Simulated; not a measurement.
We look at the energy of one twinned cell of zincblende BN over another. Both have a pair of twin planes per cell, which lie closer together in A, so the value reflects the density of twin planes and not a change of polymorph. The value is E(A) − E(B), in meV per atom.

A: BN (P6₃mc), 24 atoms in the cell, zincblende stacking with a pair of twin planes; this is a cell whose start was taken from, or built on, an entry of a structure database, and that this text hasn't matched to a measured one, k-point mesh 15×15×2 on the run's own vectors.
```xyz
24
Lattice="2.5611 0.0000 0.0000 -1.2806 2.2180 0.0000 0.0000 0.0000 25.1465" Properties=species:S:1:pos:R:3 pbc="T T T"
B      0.0000     0.0000    -0.0044
N      0.0000     0.0000     1.5776
B      0.0000     1.4787     2.1031
N      0.0000     1.4787     3.6718
B      1.2806     0.7393     4.1949
N      1.2806     0.7393     5.7645
B      0.0000     0.0000     6.2875
N      0.0000     0.0000     7.8571
B      0.0000     1.4787     8.3801
N      0.0000     1.4787     9.9498
B      1.2806     0.7393    10.4725
N      1.2806     0.7393    12.0418
B      0.0000     0.0000    12.5689
N      0.0000     0.0000    14.1509
B      1.2806     0.7393    14.6764
N      1.2806     0.7393    16.2450
B      0.0000     1.4787    16.7682
N      0.0000     1.4787    18.3378
B      0.0000     0.0000    18.8607
N      0.0000     0.0000    20.4304
B      1.2806     0.7393    20.9533
N      1.2806     0.7393    22.5230
B      0.0000     1.4787    23.0457
N      0.0000     1.4787    24.6151
```

B: BN (P6₃mc), 48 atoms in the cell, zincblende stacking with a pair of twin planes; this is a cell whose start was taken from, or built on, an entry of a structure database, and that this text hasn't matched to a measured one, k-point mesh 15×15×1 on the run's own vectors.
```xyz
48
Lattice="2.5619 0.0000 0.0000 -1.2809 2.2187 0.0000 0.0000 0.0000 50.2550" Properties=species:S:1:pos:R:3 pbc="T T T"
B      0.0000     0.0000    -0.0048
N      0.0000     0.0000     1.5770
B      0.0000     1.4791     2.1026
N      0.0000     1.4791     3.6711
B      1.2809     0.7396     4.1943
N      1.2809     0.7396     5.7637
B      0.0000     0.0000     6.2868
N      0.0000     0.0000     7.8562
B      0.0000     1.4791     8.3792
N      0.0000     1.4791     9.9486
B      1.2809     0.7396    10.4717
N      1.2809     0.7396    12.0411
B      0.0000     0.0000    12.5642
N      0.0000     0.0000    14.1336
B      0.0000     1.4791    14.6567
N      0.0000     1.4791    16.2261
B      1.2809     0.7396    16.7491
N      1.2809     0.7396    18.3185
B      0.0000     0.0000    18.8416
N      0.0000     0.0000    20.4110
B      0.0000     1.4791    20.9340
N      0.0000     1.4791    22.5036
B      1.2809     0.7396    23.0263
N      1.2809     0.7396    24.5955
B      0.0000     0.0000    25.1227
N      0.0000     0.0000    26.7045
B      1.2809     0.7396    27.2301
N      1.2809     0.7396    28.7986
B      0.0000     1.4791    29.3218
N      0.0000     1.4791    30.8912
B      0.0000     0.0000    31.4142
N      0.0000     0.0000    32.9836
B      1.2809     0.7396    33.5067
N      1.2809     0.7396    35.0761
B      0.0000     1.4791    35.5992
N      0.0000     1.4791    37.1686
B      0.0000     0.0000    37.6917
N      0.0000     0.0000    39.2611
B      1.2809     0.7396    39.7841
N      1.2809     0.7396    41.3535
B      0.0000     1.4791    41.8766
N      0.0000     1.4791    43.4460
B      0.0000     0.0000    43.9691
N      0.0000     0.0000    45.5385
B      1.2809     0.7396    46.0615
N      1.2809     0.7396    47.6311
B      0.0000     1.4791    48.1538
N      0.0000     1.4791    49.7230
```

Plane-wave PAW calculations with the program, its PAW set soft_1, cutoff 420 eV, 500 eV for r2SCAN. The structures are at rest with PBE; other levels are single points on them. HSE06 runs on coarser k-point meshes, mended by the PBE difference between the two meshes. Neutral cells; Fermi-Dirac smearing of at most 0.05 eV in the solids, energies taken to zero width. The lattices are those relaxed with PBE, so at other levels the solids can be strained, which adds to the spread. Larger cells are relaxed from a start prepared with the learned potential CHGNet, on a coarser mesh till forces fall under 0.03 eV/Å, which some starts already meet. A dispersion term (D3(BJ), or D4 for r2SCAN) was computed beside these levels and is taken off wherever the name lacks it. Space groups of crystals are read within 0.01 Å. No zero-point or thermal terms. Cells are local rest points, mostly with their start's symmetry.

Problem. Predict the value from PBE.

Solution. 1 meV/atom for A less B, too close to call.

Problem. What do the other levels give, and how wide is the spread?

Solution. 
```json
[
 {"Level": "r2SCAN", "value (meV/atom)": "1", "less PBE": "0"},
 {"Level": "HSE06", "value (meV/atom)": "1", "less PBE": "0"}
]
```

The levels shown span only 0 meV/atom, too little to tell them apart.
